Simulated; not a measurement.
A structure of hBN on InTe (InTe a predicted or substrate-bound sheet, here free; layers strained to one cell) off equilibrium:

```yaml
crystal:
  lattice:
    - [4.31236, 0.00000, 0.00000]
    - [-2.15618, 3.73461, 0.00000]
    - [0.00000, 0.00000, 27.03000]
  atoms:
    - { symbol: Te, position: [0.66667, 0.33333, 0.33296] }
    - { symbol: In, position: [0.33333, 0.66667, 0.38402] }
    - { symbol: In, position: [0.33333, 0.66667, 0.48835] }
    - { symbol: Te, position: [0.66667, 0.33333, 0.53940] }
    - { symbol: B, position: [0.00000, 0.00000, 0.66704] }
    - { symbol: B, position: [0.33333, 0.66667, 0.66704] }
    - { symbol: B, position: [0.66667, 0.33333, 0.66704] }
    - { symbol: N, position: [0.00000, 0.33333, 0.66704] }
    - { symbol: N, position: [0.33333, 0.00000, 0.66704] }
    - { symbol: N, position: [0.66667, 0.66667, 0.66704] }
```

All values below come from PBE+D3(BJ) (plane waves to 420 eV, PAW). No spin–orbit coupling. Its k-point mesh 9×9×1, Fermi–Dirac width 0.01 eV. A dipole correction is on.

**Question.** What forces act on the atoms (eV/Å, in the order given)?

**Answer.** 
```
atom      Fx      Fy      Fz
----  ------  ------  ------
Te1    0.000   0.000  -0.139
In2    0.000   0.000   0.290
In3    0.000   0.000  -0.279
Te4    0.000   0.000   0.051
B5     0.000   0.000  -0.004
B6     0.000   0.000  -0.006
B7     0.000   0.000  -0.058
N8     0.033  -0.002   0.048
N9    -0.018  -0.028   0.048
N10   -0.015   0.030   0.048
```
